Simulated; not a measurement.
A periodic model of amorphous Si18B8C12N26: The frame is taken from the quench, at a set temperature of 300 K (mean kinetic temperature of the stretch 445 K), run with the CHGNet potential and a short-range wall. N atoms were pushed apart under 1.9 Å during the dynamics, to hinder bonds among them. The volume is set by the preparation, not predicted. It is a model cell: composition and starting density were chosen by hand, and all elements were melted together. Levels lie close to the Fermi energy in this frame, and no moments were tried. The stretch lasted under a few ps.

```
B4C6N13Si9
1.0
    9.39974     0.00000     0.00000
    0.00000     9.39974     0.00000
    0.00000     0.00000     9.39974
Si B C N
18 8 12 26
Direct
  0.11492   0.31831   0.04390
  0.46565   0.08530   0.41889
  0.04252   0.98344   0.10365
  0.94992   0.70410   0.61369
  0.70878   0.50977   0.53490
  0.50022   0.61162   0.65982
  0.46395   0.07853   0.66986
  0.47538   0.11732   0.16336
  0.76375   0.75650   0.04995
  0.41204   0.34664   0.95597
  0.91951   0.57257   0.90367
  0.20075   0.50636   0.29999
  0.48287   0.55785   0.39844
  0.34315   0.75562   0.16218
  0.67337   0.09785   0.29817
  0.64879   0.85296   0.51125
  0.93055   0.21623   0.81280
  0.28415   0.34869   0.55045
  0.85969   0.87296   0.27961
  0.88449   0.25325   0.09175
  0.11276   0.69661   0.89243
  0.70780   0.75872   0.76259
  0.43978   0.80102   0.86765
  0.67715   0.39027   0.21624
  0.18493   0.15637   0.79199
  0.00529   0.43150   0.55480
  0.13303   0.50574   0.10718
  0.06916   0.60613   0.02406
  0.16774   0.85750   0.87026
  0.47615   0.78981   0.03073
  0.30123   0.89688   0.81686
  0.26745   0.90598   0.25812
  0.01896   0.30263   0.66867
  0.00939   0.83241   0.35822
  0.11868   0.89012   0.26085
  0.06784   0.96458   0.91064
  0.60108   0.43527   0.71253
  0.64908   0.11673   0.76613
  0.77665   0.68850   0.88708
  0.73413   0.92399   0.35477
  0.03657   0.63482   0.77319
  0.54198   0.36414   0.80793
  0.24926   0.25949   0.94221
  0.76911   0.27994   0.18440
  0.29811   0.04289   0.75847
  0.16187   0.28585   0.67811
  0.59807   0.80616   0.07895
  0.13553   0.41896   0.44658
  0.04728   0.80030   0.48958
  0.91822   0.34149   0.95895
  0.35486   0.61084   0.28472
  0.02741   0.17218   0.14127
  0.58619   0.66877   0.50274
  0.55045   0.75046   0.76875
  0.89960   0.53606   0.53898
  0.86903   0.87543   0.12360
  0.05317   0.07957   0.81881
  0.41449   0.21160   0.53492
  0.34393   0.02660   0.28302
  0.78158   0.81214   0.63246
  0.63549   0.46915   0.34364
  0.49742   0.95579   0.53509
  0.37267   0.51402   0.55957
  0.77138   0.11903   0.79705
```

Calculation: PBE, scalar-relativistic without spin-orbit coupling (plane waves to 420 eV, PAW). Sampling: the zone centre alone; Fermi-Dirac width 0.02 eV; no spin polarisation. One k-point is coarse where levels lie close to the Fermi energy, as here: forces can move by some tenths of an eV/Å on a denser mesh.

### Question
What static pressure (without the ions' kinetic part) does the frame have on this sampling and cutoff?

### Answer
-1.09 GPa

### Question
Give the DFT forces beside those of the CHGNet potential, and the mean absolute difference of the components.

### Answer

```json
[
 {"atom": "Si1", "Fx": "-1.32", "Fy": "-0.19", "Fz": "0.74", "Fx CHGNet": "-1.05", "Fy CHGNet": "-0.61", "Fz CHGNet": "0.50"},
 {"atom": "Si2", "Fx": "-1.57", "Fy": "1.52", "Fz": "-2.84", "Fx CHGNet": "-0.41", "Fy CHGNet": "0.35", "Fz CHGNet": "-1.28"},
 {"atom": "Si3", "Fx": "-2.87", "Fy": "-0.30", "Fz": "0.32", "Fx CHGNet": "-1.58", "Fy CHGNet": "0.47", "Fz CHGNet": "0.42"},
 {"atom": "Si4", "Fx": "0.86", "Fy": "1.53", "Fz": "-1.34", "Fx CHGNet": "0.42", "Fy CHGNet": "0.58", "Fz CHGNet": "-0.23"},
 {"atom": "Si5", "Fx": "2.00", "Fy": "-2.50", "Fz": "-0.77", "Fx CHGNet": "0.53", "Fy CHGNet": "-0.65", "Fz CHGNet": "-0.29"},
 {"atom": "Si6", "Fx": "-1.41", "Fy": "-1.20", "Fz": "1.53", "Fx CHGNet": "-0.47", "Fy CHGNet": "-0.88", "Fz CHGNet": "0.37"},
 {"atom": "Si7", "Fx": "-1.29", "Fy": "1.18", "Fz": "1.35", "Fx CHGNet": "-0.23", "Fy CHGNet": "0.40", "Fz CHGNet": "0.69"},
 {"atom": "Si8", "Fx": "-0.99", "Fy": "-0.02", "Fz": "-1.97", "Fx CHGNet": "-0.67", "Fy CHGNet": "0.10", "Fz CHGNet": "-0.41"},
 {"atom": "Si9", "Fx": "-0.69", "Fy": "-0.10", "Fz": "1.07", "Fx CHGNet": "0.09", "Fy CHGNet": "-0.21", "Fz CHGNet": "0.11"},
 {"atom": "Si10", "Fx": "1.35", "Fy": "0.18", "Fz": "0.79", "Fx CHGNet": "0.58", "Fy CHGNet": "-0.17", "Fz CHGNet": "-0.18"},
 {"atom": "Si11", "Fx": "0.59", "Fy": "-1.29", "Fz": "1.19", "Fx CHGNet": "-0.01", "Fy CHGNet": "-0.91", "Fz CHGNet": "0.12"},
 {"atom": "Si12", "Fx": "-1.13", "Fy": "0.37", "Fz": "-2.03", "Fx CHGNet": "-0.35", "Fy CHGNet": "0.30", "Fz CHGNet": "-1.01"},
 {"atom": "Si13", "Fx": "-1.46", "Fy": "-0.96", "Fz": "-0.44", "Fx CHGNet": "-0.95", "Fy CHGNet": "-0.15", "Fz CHGNet": "0.05"},
 {"atom": "Si14", "Fx": "-1.75", "Fy": "-0.40", "Fz": "1.19", "Fx CHGNet": "0.07", "Fy CHGNet": "-0.13", "Fz CHGNet": "0.49"},
 {"atom": "Si15", "Fx": "1.62", "Fy": "0.21", "Fz": "-0.56", "Fx CHGNet": "0.74", "Fy CHGNet": "0.46", "Fz CHGNet": "-0.35"},
 {"atom": "Si16", "Fx": "1.53", "Fy": "0.00", "Fz": "-1.58", "Fx CHGNet": "0.39", "Fy CHGNet": "-0.18", "Fz CHGNet": "-0.86"},
 {"atom": "Si17", "Fx": "-0.54", "Fy": "-0.02", "Fz": "0.79", "Fx CHGNet": "-0.77", "Fy CHGNet": "0.26", "Fz CHGNet": "-0.04"},
 {"atom": "Si18", "Fx": "-0.40", "Fy": "0.08", "Fz": "0.13", "Fx CHGNet": "-0.06", "Fy CHGNet": "0.34", "Fz CHGNet": "-0.03"},
 {"atom": "B19", "Fx": "0.05", "Fy": "-0.76", "Fz": "0.59", "Fx CHGNet": "0.05", "Fy CHGNet": "0.00", "Fz CHGNet": "0.12"},
 {"atom": "B20", "Fx": "1.73", "Fy": "0.44", "Fz": "0.89", "Fx CHGNet": "1.95", "Fy CHGNet": "-0.34", "Fz CHGNet": "0.18"},
 {"atom": "B21", "Fx": "0.58", "Fy": "1.27", "Fz": "0.39", "Fx CHGNet": "0.37", "Fy CHGNet": "0.69", "Fz CHGNet": "-0.23"},
 {"atom": "B22", "Fx": "0.18", "Fy": "-0.37", "Fz": "0.34", "Fx CHGNet": "0.00", "Fy CHGNet": "-0.14", "Fz CHGNet": "0.30"},
 {"atom": "B23", "Fx": "-0.36", "Fy": "0.74", "Fz": "-0.34", "Fx CHGNet": "-0.41", "Fy CHGNet": "0.77", "Fz CHGNet": "-0.58"},
 {"atom": "B24", "Fx": "1.00", "Fy": "0.48", "Fz": "1.63", "Fx CHGNet": "0.15", "Fy CHGNet": "-0.38", "Fz CHGNet": "0.98"},
 {"atom": "B25", "Fx": "3.25", "Fy": "0.75", "Fz": "-0.48", "Fx CHGNet": "1.62", "Fy CHGNet": "0.19", "Fz CHGNet": "0.02"},
 {"atom": "B26", "Fx": "0.99", "Fy": "-2.63", "Fz": "-1.21", "Fx CHGNet": "0.76", "Fy CHGNet": "-1.73", "Fz CHGNet": "-0.19"},
 {"atom": "C27", "Fx": "0.89", "Fy": "-2.18", "Fz": "3.91", "Fx CHGNet": "0.11", "Fy CHGNet": "-0.98", "Fz CHGNet": "1.81"},
 {"atom": "C28", "Fx": "-0.61", "Fy": "1.13", "Fz": "-1.46", "Fx CHGNet": "0.17", "Fy CHGNet": "0.52", "Fz CHGNet": "-0.17"},
 {"atom": "C29", "Fx": "1.29", "Fy": "-1.12", "Fz": "1.01", "Fx CHGNet": "-0.05", "Fy CHGNet": "-0.74", "Fz CHGNet": "0.36"},
 {"atom": "C30", "Fx": "-3.33", "Fy": "0.05", "Fz": "-3.53", "Fx CHGNet": "-1.21", "Fy CHGNet": "-0.38", "Fz CHGNet": "-0.87"},
 {"atom": "C31", "Fx": "-1.26", "Fy": "0.84", "Fz": "-0.12", "Fx CHGNet": "-0.51", "Fy CHGNet": "1.65", "Fz CHGNet": "-0.08"},
 {"atom": "C32", "Fx": "0.86", "Fy": "-0.23", "Fz": "0.44", "Fx CHGNet": "0.00", "Fy CHGNet": "-0.26", "Fz CHGNet": "0.52"},
 {"atom": "C33", "Fx": "0.31", "Fy": "3.81", "Fz": "-2.18", "Fx CHGNet": "0.47", "Fy CHGNet": "1.81", "Fz CHGNet": "-1.48"},
 {"atom": "C34", "Fx": "0.66", "Fy": "1.30", "Fz": "-0.19", "Fx CHGNet": "1.14", "Fy CHGNet": "0.46", "Fz CHGNet": "0.62"},
 {"atom": "C35", "Fx": "-1.13", "Fy": "-0.35", "Fz": "-0.09", "Fx CHGNet": "-0.10", "Fy CHGNet": "0.40", "Fz CHGNet": "-0.21"},
 {"atom": "C36", "Fx": "0.09", "Fy": "-0.22", "Fz": "-0.84", "Fx CHGNet": "0.58", "Fy CHGNet": "0.10", "Fz CHGNet": "-0.32"},
 {"atom": "C37", "Fx": "0.71", "Fy": "4.49", "Fz": "-2.66", "Fx CHGNet": "-0.03", "Fy CHGNet": "0.51", "Fz CHGNet": "-0.06"},
 {"atom": "C38", "Fx": "-2.89", "Fy": "-0.12", "Fz": "-1.11", "Fx CHGNet": "-1.87", "Fy CHGNet": "-0.80", "Fz CHGNet": "-0.75"},
 {"atom": "N39", "Fx": "0.55", "Fy": "-0.43", "Fz": "-2.09", "Fx CHGNet": "0.29", "Fy CHGNet": "-0.20", "Fz CHGNet": "-0.68"},
 {"atom": "N40", "Fx": "-0.68", "Fy": "-0.87", "Fz": "1.20", "Fx CHGNet": "-0.08", "Fy CHGNet": "-0.31", "Fz CHGNet": "0.34"},
 {"atom": "N41", "Fx": "-1.22", "Fy": "1.14", "Fz": "-2.59", "Fx CHGNet": "-0.69", "Fy CHGNet": "0.30", "Fz CHGNet": "-1.70"},
 {"atom": "N42", "Fx": "-1.81", "Fy": "-2.75", "Fz": "1.66", "Fx CHGNet": "-0.25", "Fy CHGNet": "0.38", "Fz CHGNet": "0.18"},
 {"atom": "N43", "Fx": "0.11", "Fy": "-0.77", "Fz": "-2.36", "Fx CHGNet": "0.32", "Fy CHGNet": "-0.32", "Fz CHGNet": "-1.31"},
 {"atom": "N44", "Fx": "-1.76", "Fy": "0.13", "Fz": "0.49", "Fx CHGNet": "-0.88", "Fy CHGNet": "0.38", "Fz CHGNet": "0.78"},
 {"atom": "N45", "Fx": "3.66", "Fy": "-0.97", "Fz": "0.14", "Fx CHGNet": "2.13", "Fy CHGNet": "-1.22", "Fz CHGNet": "0.14"},
 {"atom": "N46", "Fx": "1.30", "Fy": "-3.56", "Fz": "1.51", "Fx CHGNet": "0.68", "Fy CHGNet": "-1.69", "Fz CHGNet": "0.82"},
 {"atom": "N47", "Fx": "3.29", "Fy": "-0.13", "Fz": "1.94", "Fx CHGNet": "0.27", "Fy CHGNet": "0.20", "Fz CHGNet": "0.87"},
 {"atom": "N48", "Fx": "-0.18", "Fy": "0.16", "Fz": "0.78", "Fx CHGNet": "-0.34", "Fy CHGNet": "-0.22", "Fz CHGNet": "0.38"},
 {"atom": "N49", "Fx": "-0.23", "Fy": "-1.47", "Fz": "0.66", "Fx CHGNet": "-1.01", "Fy CHGNet": "-0.40", "Fz CHGNet": "-0.77"},
 {"atom": "N50", "Fx": "0.31", "Fy": "-1.35", "Fz": "-0.62", "Fx CHGNet": "0.51", "Fy CHGNet": "-0.81", "Fz CHGNet": "-0.12"},
 {"atom": "N51", "Fx": "-0.03", "Fy": "0.41", "Fz": "0.00", "Fx CHGNet": "-0.10", "Fy CHGNet": "0.15", "Fz CHGNet": "-0.35"},
 {"atom": "N52", "Fx": "-1.84", "Fy": "0.81", "Fz": "-1.70", "Fx CHGNet": "-1.48", "Fy CHGNet": "1.24", "Fz CHGNet": "-1.08"},
 {"atom": "N53", "Fx": "1.34", "Fy": "0.18", "Fz": "0.17", "Fx CHGNet": "0.46", "Fy CHGNet": "0.77", "Fz CHGNet": "-0.04"},
 {"atom": "N54", "Fx": "-0.65", "Fy": "0.94", "Fz": "-0.26", "Fx CHGNet": "-0.75", "Fy CHGNet": "0.35", "Fz CHGNet": "0.17"},
 {"atom": "N55", "Fx": "-2.91", "Fy": "1.44", "Fz": "-0.07", "Fx CHGNet": "-1.25", "Fy CHGNet": "0.59", "Fz CHGNet": "-0.08"},
 {"atom": "N56", "Fx": "1.92", "Fy": "2.52", "Fz": "1.69", "Fx CHGNet": "1.23", "Fy CHGNet": "1.11", "Fz CHGNet": "1.19"},
 {"atom": "N57", "Fx": "-0.63", "Fy": "1.08", "Fz": "1.07", "Fx CHGNet": "-0.49", "Fy CHGNet": "0.32", "Fz CHGNet": "0.74"},
 {"atom": "N58", "Fx": "-0.86", "Fy": "0.76", "Fz": "1.74", "Fx CHGNet": "-1.02", "Fy CHGNet": "0.45", "Fz CHGNet": "0.68"},
 {"atom": "N59", "Fx": "1.95", "Fy": "0.98", "Fz": "-0.22", "Fx CHGNet": "-0.27", "Fy CHGNet": "0.01", "Fz CHGNet": "-0.38"},
 {"atom": "N60", "Fx": "-0.01", "Fy": "-1.72", "Fz": "3.05", "Fx CHGNet": "0.44", "Fy CHGNet": "-0.81", "Fz CHGNet": "1.40"},
 {"atom": "N61", "Fx": "-0.25", "Fy": "-0.99", "Fz": "-0.70", "Fx CHGNet": "0.30", "Fy CHGNet": "-0.89", "Fz CHGNet": "-0.16"},
 {"atom": "N62", "Fx": "1.49", "Fy": "-1.67", "Fz": "2.23", "Fx CHGNet": "0.85", "Fy CHGNet": "-0.76", "Fz CHGNet": "1.00"},
 {"atom": "N63", "Fx": "1.20", "Fy": "0.33", "Fz": "-0.55", "Fx CHGNet": "0.69", "Fy CHGNet": "0.14", "Fz CHGNet": "-0.39"},
 {"atom": "N64", "Fx": "0.43", "Fy": "0.38", "Fz": "0.31", "Fx CHGNet": "0.99", "Fy CHGNet": "0.49", "Fz CHGNet": "0.32"}
]
```
(forces in eV/Å)
Mean absolute difference 0.729 eV/Å against an r.m.s. DFT component of 1.44 eV/Å.
